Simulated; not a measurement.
# ZnCu2SnS4: pressure series

The parent structure is ZnCu2SnS4 (space group I-4, No. 82; a = 5.4145 Å, c = 10.8227 Å).

Cell and atoms are relaxed at each pressure.

The values are results of an electronic-structure code, r2SCAN, PAW, cutoff 500 eV, without spin-orbit coupling, earlier PAW set, not measurements.

| pressure (GPa) | volume per atom (Å³/atom) |
|---|---|
| 0 | 19.830 |
| 0.3 | 19.754 |
| 0.7 | 19.655 |
| 1.5 | 19.465 |
| 3 | ? |
| 5 | 18.736 |
| 7.5 | 18.297 |

### Question
Fit the third-order Birch–Murnaghan form P(V) = (3B₀/2)[(V₀/V)^(7/3) − (V₀/V)^(5/3)]·[1 + (3/4)(B₀′ − 4)((V₀/V)^(2/3) − 1)] (squares taken in P) to the rows shown and predict the withheld row.

### Answer
Least squares on the printed values gives V₀ = 19.830 Å³/atom, B₀ = 77.1 GPa, B₀′ = 4.7; this predicts 19.134 Å³/atom, and the run gives 19.133 Å³/atom, in agreement.

Load acts through the strain it causes; cell and atoms are relaxed under it. No phonon test of stability was made. No other phases were tried under pressure. All final runs are without spin polarisation.
